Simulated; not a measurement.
## Worked sum: reaction energy

We look at the reaction energy. Reaction: NbB2 (P6/mmm) + 2 Si (diamond) → NbSi2 (P6₂22) + 2 B (R-3m). The sign is products less reactants.

NbSi2 (P6₂22), 9 atoms in the cell; spin state with PBE: run without spin. Conventional cell: a = b = 4.8114 Å, c = 6.6158 Å, α = β = 90.00°, γ = 120.00°.

NbB2 (P6/mmm), 3 atoms in the cell; spin state with PBE: run without spin. Conventional cell: a = b = 3.1074 Å, c = 3.3303 Å, α = β = 90.00°, γ = 120.00°.

Method: PAW, neutral cells at 0 K with nuclei at rest, on structures from PBE. The program runs with its PAW set soft_1. Other levels take these structures. The lattices are those relaxed with PBE, so at other levels the solids can be strained. A dispersion term (D3(BJ), or D4 for r2SCAN) was computed beside these levels and is taken off wherever the name lacks it. Space groups of crystals are read within 0.01 Å.

Total energies of the cells in eV, at zero smearing width. They compare only within one column; the weights balance every element.

| cell | atoms | weight | r2SCAN |
|---|---|---|---|
| NbSi2 (P6₂22) | 9 | +2 | -17530.14558 |
| B (R-3m) | 12 | +1 | -1878.64557 |
| NbB2 (P6/mmm) | 3 | −6 | -4879.02596 |
| Si (diamond) | 2 | −6 | -1278.12992 |

r2SCAN: 2 × (-17530.14558) + (-1878.64557) − 6 × (-4879.02596) − 6 × (-1278.12992) = 3.999 eV; dividing by 6 gives 0.67 eV.

What follows from the r2SCAN value: Per mole of the reaction as written, 0.666 eV × 96.485 = 64.3 kJ.
